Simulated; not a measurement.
SnS2 monolayer (SnS2 octahedral (1T)), on its own PBE lattice.

```yaml
crystal:
  lattice:
    - [3.66429, 0.00000, 0.00000]
    - [-1.83214, 3.17337, 0.00000]
    - [0.00000, 0.00000, 20.96000]
  atoms:
    - { symbol: S, position: [0.66667, 0.33333, 0.42919] }
    - { symbol: Sn, position: [0.00000, 0.00000, 0.50000] }
    - { symbol: S, position: [0.33333, 0.66667, 0.57081] }
```

Levels used, each named beside its values: PBE+D3(BJ) (plane waves to 420 eV, PAW); PBE+D3(BJ) with spin-orbit coupling (plane waves to 420 eV, PAW). Geometries and values that name no level are of the first. Values not marked SOC have no spin–orbit coupling. Its k-point mesh 12×12×1, Fermi–Dirac width 0.01 eV.

All levels ran on one geometry.

| level | mesh | gap (eV) |
|---|---|---|
| PBE | 12×12×1 | 1.57 |
| PBE+SOC | 12×12×1 | 1.57 |
